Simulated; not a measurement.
Consider RbBr in the rock salt structure (space group Fm-3m, No. 225; a = 6.843 Å). Axes: x, y, z lie along the cube axes.

Computed with PBEsol (plane waves to 420 eV, PAW, spin-orbit coupling left out).

Before the change:

The valence-band top at Γ comes out as 0.00, 0.00, 0.00 eV and the valley order comes out as Γ 4.22 eV; X along ⟨100⟩ 5.50 eV.

One thing is altered: tensor shear ε_xy = +1.43 % (engineering shear γ = 0.0286), atoms relaxed at fixed cell.

Question: What does the calculation give for the valence-band top at Γ and valley order after the change?

Answer: The valence-band top at Γ (three highest levels, from the VBM) becomes 0.00, -0.02, -0.05 eV (base: 0.00, 0.00, 0.00 eV); the valley order (the lowest conduction-band minima on the path, energy above the VBM, named in the base's zone) changes from Γ 4.22 eV; X along ⟨100⟩ 5.50 eV to Γ 4.20 eV; X along [001] 5.47 eV; X along [100] 5.47 eV.

The levels and masses belong to the bands next to the band gap. The cells carry an imposed strain or load. No phonon test of stability was made.

The program is a quantum-chemistry and plane-wave code.
